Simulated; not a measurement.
Start from NbC in the rock salt structure (space group Fm-3m, No. 225; a = 4.4822 Å; relaxed with 0.1 eV smearing).

The values are results of r2SCAN (PAW; 500 eV plane waves; spin-orbit coupling left out), not measurements.

Base values:

The pressure is 0.0 GPa.

Now apply this change: the cell is scaled by 0.9860 in all directions; the atoms relax in the strained cell.

Question: What does the calculation give for the pressure after the change?

Answer: The pressure goes from zero to 14.4 GPa.

Question: Predict the new energy relative to the base.

Answer: The energy grows by 20 meV/atom.

Whether these cells are dynamically stable was not tested. All final runs are without spin polarisation. An odd electron count without spin: NbC.
